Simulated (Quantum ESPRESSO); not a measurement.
## Worked example: self-consistent single point of In3Co (P4_2/mnm, 16 atoms in the cell) in Quantum ESPRESSO

Computed with LDA (PZ), GBRV 1.5 ultrasoft (LDA) pseudopotentials (plane waves; Quantum ESPRESSO).

Input:

```fortran
&CONTROL
 calculation = 'scf'
 prefix = 'run'
 outdir = './tmp'
 pseudo_dir = './'
 tprnfor = .true.
 tstress = .true.
/
&SYSTEM
 ibrav = 0
 nat = 16
 ntyp = 2
 ecutwfc = 50
 ecutrho = 400
 occupations = 'smearing'
 smearing = 'marzari-vanderbilt'
 degauss = 0.0099958
/
&ELECTRONS
 conv_thr = 1.0d-9
 mixing_beta = 0.3
/
ATOMIC_SPECIES
In   114.8180  in_lda_v1.4.uspp.F.UPF
Co    58.9332  co_lda_v1.2.uspp.F.UPF
ATOMIC_POSITIONS {angstrom}
In    3.407440000    0.000000000    0.000000000
In    3.407440000    0.000000000    3.538585000
In    0.000000000    3.407440000    3.538585000
In    0.000000000    3.407440000    0.000000000
In    4.456727074    4.456727074    1.822017417
In    2.358152926    2.358152926    5.255152584
In    5.765592926    1.049287074    5.360602416
In    1.049287074    5.765592926    1.716567584
In    2.358152926    2.358152926    1.822017417
In    4.456727074    4.456727074    5.255152584
In    1.049287074    5.765592926    5.360602416
In    5.765592926    1.049287074    1.716567584
Co    5.775270056    5.775270056    0.000000000
Co    1.039609944    1.039609944    0.000000000
Co    4.447049944    2.367830056    3.538585000
Co    2.367830056    4.447049944    3.538585000
K_POINTS {automatic}
3 3 3  0 0 0
CELL_PARAMETERS {angstrom}
   6.814880000     0.000000000     0.000000000
   0.000000000     6.814880000     0.000000000
   0.000000000     0.000000000     7.077170000
```

The program printed (abridged):

```
     Message from routine setup:
     using ibrav=0 with symmetry is DISCOURAGED, use correct ibrav instead
     G-vector sticks info
     --------------------
     sticks:   dense  smooth     PW     G-vecs:    dense   smooth      PW
     Sum        5249    2617    717               299469   105917   14867

     bravais-lattice index     =            0
     lattice parameter (alat)  =      12.8783  a.u.
     unit-cell volume          =    2218.0568 (a.u.)^3
     number of atoms/cell      =           16
     number of atomic types    =            2
     number of electrons       =       224.00
     number of Kohn-Sham states=          134
     kinetic-energy cutoff     =      50.0000  Ry
     charge density cutoff     =     400.0000  Ry
     scf convergence threshold =      1.0E-09
     mixing beta               =       0.3000
     number of iterations used =            8  plain     mixing
     Exchange-correlation= SLA  PZ   NOGX NOGC
                           (   1   1   0   0   0   0   0)

     crystal axes: (cart. coord. in units of alat)
               a(1) = (   1.000000   0.000000   0.000000 )
               a(2) = (   0.000000   1.000000   0.000000 )
               a(3) = (   0.000000   0.000000   1.038488 )

     reciprocal axes: (cart. coord. in units 2 pi/alat)
               b(1) = (  1.000000  0.000000  0.000000 )
               b(2) = (  0.000000  1.000000  0.000000 )
               b(3) = (  0.000000  0.000000  0.962939 )

     ./in_lda_v1.4.uspp.F.UPF
     Pseudo is Ultrasoft + core correction, Zval = 13.0
     Using radial grid of  889 points,  6 beta functions with:
     Q(r) pseudized with  6 coefficients,  rinner =    1.400   1.400   1.400
                                                       1.400   1.400

     ./co_lda_v1.2.uspp.F.UPF
     Pseudo is Ultrasoft + core correction, Zval = 17.0
     Using radial grid of  863 points,  6 beta functions with:
   [... lines left out ...]
        12        In     tau(  12) = (   0.8460300   0.1539700   0.2518852  )
        13        Co     tau(  13) = (   0.8474500   0.8474500   0.0000000  )
        14        Co     tau(  14) = (   0.1525500   0.1525500   0.0000000  )
        15        Co     tau(  15) = (   0.6525500   0.3474500   0.5192439  )
        16        Co     tau(  16) = (   0.3474500   0.6525500   0.5192439  )

     number of k points=     6  Marzari-Vanderbilt smearing, width (Ry)=  0.0100
                       cart. coord. in units 2pi/alat
        k(    1) = (   0.0000000   0.0000000   0.0000000), wk =   0.0740741
        k(    2) = (   0.0000000   0.0000000   0.3209795), wk =   0.1481481
        k(    3) = (   0.0000000   0.3333333   0.0000000), wk =   0.2962963
        k(    4) = (   0.0000000   0.3333333   0.3209795), wk =   0.5925926
        k(    5) = (   0.3333333   0.3333333   0.0000000), wk =   0.2962963
        k(    6) = (   0.3333333   0.3333333   0.3209795), wk =   0.5925926

     Dense  grid:   299469 G-vectors     FFT dimensions: (  90,  90,  90)

     Smooth grid:   105917 G-vectors     FFT dimensions: (  60,  60,  64)

     Initial potential from superposition of free atoms

     starting charge     202.0000, renormalised to     224.0000
     Self-consistent Calculation

     iteration #  1     ecut=    50.00 Ry     beta= 0.30
     Davidson diagonalization with overlap
     ethr =  1.00E-02,  avg # of iterations =  8.3

     total energy              =   -2728.50333402 Ry
     estimated scf accuracy    <     235.89041597 Ry

     iteration #  2     ecut=    50.00 Ry     beta= 0.30
     Davidson diagonalization with overlap
     ethr =  1.00E-02,  avg # of iterations =  4.0

     total energy              =   -2785.47089711 Ry
     estimated scf accuracy    <     117.88419456 Ry

     iteration #  3     ecut=    50.00 Ry     beta= 0.30
     Davidson diagonalization with overlap
     ethr =  1.00E-02,  avg # of iterations =  2.0

     total energy              =   -2785.62832941 Ry
     estimated scf accuracy    <      17.08336740 Ry

   [... 14 blocks of this kind left out ...]

     iteration # 18     ecut=    50.00 Ry     beta= 0.30
     Davidson diagonalization with overlap
     ethr =  6.15E-11,  avg # of iterations =  2.2

     total energy              =   -2790.84211597 Ry
     estimated scf accuracy    <       0.00000007 Ry

     iteration # 19     ecut=    50.00 Ry     beta= 0.30
     Davidson diagonalization with overlap
     ethr =  3.19E-11,  avg # of iterations =  1.2
     End of self-consistent calculation

          k = 0.0000 0.0000 0.0000 ( 13295 PWs)   bands (ev):

   -81.5951 -81.5951 -81.5942 -81.5942 -45.4012 -45.4012 -45.4001 -45.4001
   -45.3122 -45.3120 -45.2976 -45.2976 -45.2927 -45.2925 -45.2913 -45.2913
    -2.8203  -2.8203  -2.8156  -2.8112  -2.7875  -2.7621  -2.7300  -2.7300
    -2.6762  -2.6626  -2.6626  -2.6493  -2.6220  -2.6011  -2.5959  -2.5776
    -2.5601  -2.5394  -2.5394  -2.5255  -2.5173  -2.5173  -2.5057  -2.5017
    -2.4959  -2.4876  -2.4876  -2.4490  -2.4401  -2.4265  -2.4192  -2.4192
    -2.4009  -2.3942  -2.3611  -2.3575  -2.3575  -2.3484  -2.3429  -2.3429
    -2.3398  -2.3390  -2.3336  -2.3332  -2.3252  -2.2656  -2.2514  -2.2440
    -2.2440  -2.2404  -2.2301  -2.2301  -2.2064  -2.1772  -2.1772  -2.1178
    -2.1178  -2.0791  -2.0791  -2.0543   1.8795   4.9061   4.9629   4.9956
     5.4977   5.4977   6.1125   7.2320   7.7756   8.2065   8.2065   8.2672
     8.2962   8.5756   8.5756   9.1610   9.1610   9.1649   9.6525  10.0511
    10.3257  10.5493  10.5493  10.5798  10.5798  10.6742  10.6742  10.7320
    10.7799  10.9499  11.1815  11.2148  11.2298  11.2298  11.7540  11.8742
    11.9014  11.9014  12.0653  12.8770  12.8987  13.6075  13.6075  13.7150
    13.7150  13.7928  14.0274  15.2247  15.6596  16.3855  17.3146  17.3146
    17.6584  17.9709  18.0987  18.3415  18.3415  18.4166

          k = 0.0000 0.0000 0.3210 ( 13270 PWs)   bands (ev):

   -81.5951 -81.5951 -81.5942 -81.5942 -45.4012 -45.4012 -45.4001 -45.4001
   -45.3122 -45.3121 -45.2976 -45.2976 -45.2927 -45.2926 -45.2913 -45.2913
    -2.7936  -2.7936  -2.7653  -2.7507  -2.7474  -2.7308  -2.7308  -2.7206
    -2.6886  -2.6886  -2.6706  -2.6638  -2.6395  -2.6315  -2.6202  -2.6202
    -2.5954  -2.5868  -2.5857  -2.5690  -2.5616  -2.5351  -2.4761  -2.4760
    -2.4760  -2.4472  -2.4394  -2.4358  -2.4314  -2.4314  -2.4141  -2.3998
    -2.3824  -2.3721  -2.3721  -2.3669  -2.3453  -2.3393  -2.3289  -2.3289
    -2.3172  -2.3172  -2.3084  -2.2980  -2.2924  -2.2782  -2.2782  -2.2653
    -2.2573  -2.2440  -2.2295  -2.2295  -2.2054  -2.2054  -2.1750  -2.1588
   [... lines left out ...]
     the Fermi energy is    12.1834 ev
!    total energy              =   -2790.84211597 Ry
   [... lines left out ...]
     atom    4 type  1   force =     0.00000000    0.00000000    0.00000000
     atom    5 type  1   force =    -0.00071934   -0.00071934    0.00250896
     atom    6 type  1   force =     0.00071934    0.00071934   -0.00250896
     atom    7 type  1   force =     0.00071934   -0.00071934    0.00250896
     atom    8 type  1   force =    -0.00071934    0.00071934   -0.00250896
     atom    9 type  1   force =     0.00071934    0.00071934    0.00250896
     atom   10 type  1   force =    -0.00071934   -0.00071934   -0.00250896
     atom   11 type  1   force =    -0.00071934    0.00071934    0.00250896
     atom   12 type  1   force =     0.00071934   -0.00071934   -0.00250896
     atom   13 type  2   force =    -0.00069542   -0.00069542    0.00000000
     atom   14 type  2   force =     0.00069542    0.00069542    0.00000000
     atom   15 type  2   force =     0.00069542   -0.00069542    0.00000000
     atom   16 type  2   force =    -0.00069542    0.00069542    0.00000000

     Total force =     0.007906     Total SCF correction =     0.000015

          total   stress  (Ry/bohr**3)                   (kbar)     P=      -51.96
  -0.00036231   0.00000000   0.00000000          -53.30        0.00        0.00
   0.00000000  -0.00036231   0.00000000            0.00      -53.30        0.00
   0.00000000   0.00000000  -0.00033510            0.00        0.00      -49.30

   JOB DONE.
```

The run converged in 19 iterations.

The starting cell comes from a database of computed structures (which also holds hypothetical and non-ambient phases and stackings), without a prior relaxation at this level. Spin polarisation is off. With a pressure of about -5 GPa the cell is away from its equilibrium volume at this level.

Cost on one core of a shared machine: roughly 9 min.
